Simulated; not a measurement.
Defect calculation: B on the Zn site in wurtzite ZnO

The numbers are results of PBE, PAW (plane waves to 420 eV), not measurements. The supercell holds 96 host sites (3×2×2 repeats of a cell of 8 atoms), with a 2×2×2 shifted k-point sampling for the final energies. Site at the start: the Zn site. Energies of charged states are corrected for periodic images (point charge plus alignment at distant sites). Dielectric constants: PBE linear response of the host. Host gap at this level: 0.74 eV. These values are not converged in cell size to better than tenths of an eV. The semilocal functional narrows the gap, so deep levels can fall outside it. Spin–orbit coupling is left out. Each state is the lowest found from its start.

Formation energies E_f are given with the Fermi level at the valence-band maximum. Chemical conditions: O-rich (Δμ(Zn) = -2.85 eV, Δμ(B) = -5.92 eV, bounded by B2O3 (P3_121); only phases computed here count, gases as isolated molecules at 0 K); Zn-rich (Δμ(Zn) = 0.00 eV, Δμ(B) = -1.65 eV, bounded by B2O3 (P3_121); only phases computed here count, gases as isolated molecules at 0 K). Reference phases: B: alpha boron, Zn: hcp Zn.

Charges with a result: +1, 0, −1. Others weren't obtained, and one of them could lie lower, also by skipping a charge.

```
charge         moment (μB)  largest move off a lattice site (Å)  image correction with alignment (eV)  E_f, O-rich (eV)  E_f, Zn-rich (eV)
------  ------------------  -----------------------------------  ------------------------------------  ----------------  -----------------
+1      not spin-polarised                                 0.46                                  0.07              1.01              -0.41
0*                quenched                                 0.46                                     –                 –                  –
−1*     not spin-polarised                                 0.46                                     –                 –                  –
```

* At this level the carrier isn't localised at the defect: at charge 0 electrons occupy the conduction band; at charge −1 electrons occupy the conduction band. Such a state is shallow or no state of the defect, and this cell gives it no level.

Starting moments that weren't kept: charge 0 began with 1 μB and ended with 0.0.

Flagged in the runs: a doubtful potential alignment, a host whose relaxation on this sampling wasn't shown to rest, a strain field that reaches the edge of the cell.
